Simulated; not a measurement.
Base system: SnSe2 in the CdI2 type structure (space group P-3m1, No. 164; a = 3.8402 Å, c = 6.0066 Å; layered, stacked along the Cartesian z axis). Axes: x lies along a and z along c of the hexagonal cell.

Method: PBE-D3(BJ), scalar-relativistic without spin-orbit coupling.

Before the change:

The shortest interatomic distance comes out as 2.730 Å and the smallest direct gap comes out as 0.82 eV.

Modification: tensor shear ε_xz = +1.14 % (engineering shear γ = 0.0228), atoms relaxed at fixed cell.

Problem. Estimate the effect on the shortest interatomic distance.

Solution. The shortest interatomic distance shrinks by 0.007 Å (2.730 Å → 2.723 Å).

Problem. How does this affect the smallest direct gap?

Solution. The smallest direct gap is still 0.82 eV.

Problem. Predict the new stress.

Solution. The stress (xx, yy, zz, yz, xz, xy; compression positive) amounts to (0.01, 0.02, 0.05, -0.02, -0.24, 0.04) GPa.

Problem. Estimate the effect on the energy relative to the base.

Solution. The energy grows by 0.4 meV/atom.

Problem. Predict the new largest internal atomic displacement.

Solution. The largest internal atomic displacement is 0.026 Å.

The cells carry an imposed strain or load. Whether these cells are dynamically stable was not tested.
